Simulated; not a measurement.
## Response to strain in SnSe

The parent structure is SnSe in the rock salt structure (space group Fm-3m, No. 225; a = 6.0609 Å; a model cell). Axes: x, y, z lie along the cube axes.

Strains are applied to the cell and any free atomic positions relax; under biaxial strain the out-of-plane vector relaxes too.

Method: plane-wave PAW DFT at the PBE level (unnamed code 420 eV), without spin-orbit coupling.

Candidates:
(a) uniaxial strain ε_xx = −1.19 %
(b) biaxial strain +1.79 %, plane normal [111], relaxed out of plane
(c) tensor shear ε_yz = −1.16 %

Notes on the quantities. energy relative to the base: free energy F.

Question: Order them by energy relative to the base, highest first.

Answer: (b) biaxial strain +1.79 %, plane normal [111], relaxed out of plane (+4.0 meV/atom), (a) uniaxial strain ε_xx = −1.19 % (+1.6 meV/atom), (c) tensor shear ε_yz = −1.16 % (+0.9 meV/atom)

A case with no gap was solved on a k-mesh chosen for an insulator, which is coarse for it. Stability against distortions was not tested. The base started in P3_121 and relaxed to Fm-3m at this level. All final runs are without spin polarisation.
